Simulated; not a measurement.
The parent structure is SnTe in the rock salt structure (space group Fm-3m, No. 225; a = 6.409 Å). Axes: x, y, z lie along the cube axes.

Structures relaxed with PBE/PAW, no spin-orbit coupling.

Base:

Simulated powder pattern, Cu Kα1, λ = 1.54056 Å (kinematic, ideal powder, no thermal factors, no anomalous dispersion; the 14 strongest lines at most, above 2 %, up to 2θ = 90°):

```json
[
 {"2θ (°)": "27.82", "I/Imax (%)": "100", "hkl": "(200)"},
 {"2θ (°)": "39.74", "I/Imax (%)": "76", "hkl": "(220)"},
 {"2θ (°)": "49.21", "I/Imax (%)": "27", "hkl": "(222)"},
 {"2θ (°)": "57.47", "I/Imax (%)": "13", "hkl": "(400)"},
 {"2θ (°)": "65.02", "I/Imax (%)": "35", "hkl": "(420)"},
 {"2θ (°)": "72.14", "I/Imax (%)": "26", "hkl": "(422)"},
 {"2θ (°)": "85.66", "I/Imax (%)": "8.2", "hkl": "(440)"}
]
```

It is then changed as follows: a pure shear with ε_xy = ε_yx = 0.0171; the atoms relax in the strained cell.

After the change:

Simulated powder pattern, Cu Kα1, λ = 1.54056 Å (kinematic, ideal powder, no thermal factors, no anomalous dispersion; the 14 strongest lines at most, above 2 %, up to 2θ = 90°):

| 2θ (°) | I/Imax (%) | hkl |
|---|---|---|
| 27.82 | 100 | (002) |
| 39.05 | 13 | (220) |
| 39.75 | 51 | (202) |
| 40.47 | 12 | (2 -2 0) |
| 48.62 | 14 | (222) |
| 49.82 | 13 | (2 -2 2) |
| 57.49 | 8.5 | (400) |
| 64.05 | 6.1 | (420) |
| 65.03 | 12 | (204) |
| 65.05 | 12 | (402) |
| 66.05 | 5.5 | (4 -2 0) |
| 71.22 | 8.8 | (422) |
| 73.12 | 8.2 | (4 -2 2) |
| 85.69 | 5.5 | (404) |

The indices refer to the base's conventional cell; one index is shown for lines that coincide. The space group is now Immm (No. 71).

Stability against distortions was not tested. The final runs are not spin-polarised.
